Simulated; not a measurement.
```yaml
crystal:
  lattice:
    - [3.21051, 0.00000, 0.00000]
    - [-1.60525, 2.78038, 0.00000]
    - [0.00000, 0.00000, 47.42284]
  atoms:
    - { symbol: B, position: [0.00000, 0.00000, 0.00006] }
    - { symbol: P, position: [0.00000, 0.00000, 0.04197] }
    - { symbol: B, position: [0.66667, 0.33333, 0.05594] }
    - { symbol: P, position: [0.66667, 0.33333, 0.09741] }
    - { symbol: B, position: [0.33333, 0.66667, 0.11127] }
    - { symbol: P, position: [0.33333, 0.66667, 0.15279] }
    - { symbol: B, position: [0.00000, 0.00000, 0.16665] }
    - { symbol: P, position: [0.00000, 0.00000, 0.20818] }
    - { symbol: B, position: [0.66667, 0.33333, 0.22204] }
    - { symbol: P, position: [0.66667, 0.33333, 0.26353] }
    - { symbol: B, position: [0.33333, 0.66667, 0.27744] }
    - { symbol: P, position: [0.33333, 0.66667, 0.31939] }
    - { symbol: B, position: [0.66667, 0.33333, 0.33339] }
    - { symbol: P, position: [0.66667, 0.33333, 0.37530] }
    - { symbol: B, position: [0.33333, 0.66667, 0.38927] }
    - { symbol: P, position: [0.33333, 0.66667, 0.43074] }
    - { symbol: B, position: [0.00000, 0.00000, 0.44460] }
    - { symbol: P, position: [0.00000, 0.00000, 0.48612] }
    - { symbol: B, position: [0.66667, 0.33333, 0.49999] }
    - { symbol: P, position: [0.66667, 0.33333, 0.54151] }
    - { symbol: B, position: [0.33333, 0.66667, 0.55537] }
    - { symbol: P, position: [0.33333, 0.66667, 0.59687] }
    - { symbol: B, position: [0.00000, 0.00000, 0.61077] }
    - { symbol: P, position: [0.00000, 0.00000, 0.65272] }
    - { symbol: B, position: [0.33333, 0.66667, 0.66672] }
    - { symbol: P, position: [0.33333, 0.66667, 0.70864] }
    - { symbol: B, position: [0.00000, 0.00000, 0.72261] }
    - { symbol: P, position: [0.00000, 0.00000, 0.76408] }
    - { symbol: B, position: [0.66667, 0.33333, 0.77794] }
    - { symbol: P, position: [0.66667, 0.33333, 0.81946] }
    - { symbol: B, position: [0.33333, 0.66667, 0.83332] }
    - { symbol: P, position: [0.33333, 0.66667, 0.87484] }
    - { symbol: B, position: [0.00000, 0.00000, 0.88871] }
    - { symbol: P, position: [0.00000, 0.00000, 0.93020] }
    - { symbol: B, position: [0.66667, 0.33333, 0.94411] }
    - { symbol: P, position: [0.66667, 0.33333, 0.98605] }
```

All values below come from PBE (plane waves to 420 eV, PAW). Spin–orbit coupling is left out; PBE gaps are too small against experiment. Its k-point mesh 9×9×1, Fermi–Dirac width 0.01 eV.

### Question
Which polytype is this, and how does it compare with the cubic form?

### Answer
BP 18R (hcccch), stacking ACBACBCBACBABACBAC, hexagonality 33 %, space group R3m (a stacking that need not occur in nature); +2.5 meV/atom against 3C, layer spacing over a = 0.8206 (ideal 0.8165).
